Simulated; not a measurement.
**Ga(P,As): Ga$_{8}$As$_{3}$P$_{5}$**

A 32-atom cell of Ga(P,As) started in the zinc blende structure, site fractions P 0.625, As 0.375, short-range order -0.11 in the first shell of the mixed sites (0 is random, a negative value favours unlike neighbours), space group P1 at the end.

The mixing enthalpy is taken against the end members in the zinc blende type, relaxed in the same cell and mesh.

Method: PBE (plane waves to 420 eV, PAW). No spin–orbit coupling; PBE gaps are too small against experiment. Its k-point mesh 3×3×3, Fermi–Dirac width 0.01 eV.

The volume per atom comes out as 21.86 Å³ and the Ga–P bonds is 2.396 Å on average, from 2.382 to 2.414 (40). The As–Ga bonds is 2.465 Å on average, from 2.456 to 2.483 (24) and the mixing enthalpy per site of the mixed sublattice is 13 meV. The departure of the mean lattice parameter from Vegard's line is under 0.15 %, inside the noise of the relaxations and the PBE gap over the mesh and listed points off it is 1.00 eV.

```xyz
32
Lattice="-5.5930 5.5931 5.5912 5.5929 -5.5935 5.5915 5.5919 5.5923 -5.5916" Properties=species:S:1:pos:R:3 pbc="T T T"
Ga     5.6008     2.8666    -2.7985
Ga     5.5958    -0.0670     0.0020
Ga     5.6064    -2.8202     2.8020
Ga     2.8260     5.5750    -2.7466
Ga    -0.0785     0.0147     0.0024
Ga     2.7905     2.8632     0.0038
Ga     2.7932    -0.0715     2.7866
Ga     5.5528     2.8224     2.7493
Ga     2.8266    -2.7736     5.5459
Ga     0.0101     5.5261    -0.0023
Ga    -0.0345     2.8230     2.8359
Ga     2.8228     5.5654     2.8431
Ga     0.0135     0.0173     5.5891
Ga     2.7490     2.8214     5.6347
Ga    -2.8013     5.6084     2.7068
Ga    -2.7237     2.7797     5.5889
P      1.3990    -1.3876     4.2028
As     7.0100     1.3885     1.3881
P      1.3984     4.1836    -1.4086
P     -1.3760     1.3883     4.2032
As     1.3805     1.4070     1.4074
P      4.1922     4.2305     1.3865
As     4.1741     1.3891     4.2040
As    -4.1936     4.2063     4.1860
P     -1.3986     4.1824     1.3857
As     1.4140     6.9813     1.4077
P      1.3970     4.1825     4.2042
P      4.1935    -4.1856     4.1834
P      1.3790     1.4075     6.9789
P      4.1703     4.2067    -4.1813
As     4.1941     1.4063    -1.4070
P      4.2178    -1.4343     1.4096
```
